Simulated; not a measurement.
## BaAg2GeS4, response to strain

The reference is BaAg2GeS4 (space group I-42m, No. 121).

```
BaAg2GeS4
1.0
   -3.42299     3.42299     4.13971
    3.42299    -3.42299     4.13971
    3.42299     3.42299    -4.13971
Ge Ag S Ba
1 2 4 1
Direct
  0.50000   0.50000   0.00000
  0.75000   0.25000   0.50000
  0.25000   0.75000   0.50000
  0.53362   0.53362   0.37930
  0.46638   0.84569   0.00000
  0.15431   0.15431   0.62070
  0.84569   0.46638   0.00000
  0.00000   0.00000   0.00000
```

Cartesian axes are those of the cell as printed.

Strains are applied to the cell and any free atomic positions relax; under biaxial strain the out-of-plane vector relaxes too.

Computed with PBE/PAW, no SOC.

```csv
"biaxial strain, plane normal [001], relaxed out of plane (%)",band gap (eV)
-3,0.97
-2.25,0.85
-1.5,0.74
-0.75,?
0,0.55
```

### Question
Fit E_g = E₀ + Dε (ε in %) to the rows shown and predict the withheld row.

### Answer
Least squares on the printed values gives E₀ = 0.54 eV, D = -139 meV per % of strain (largest residual 0.01 eV); this predicts 0.65 eV, and the run gives 0.64 eV, in agreement.

No phonon test of stability was made.
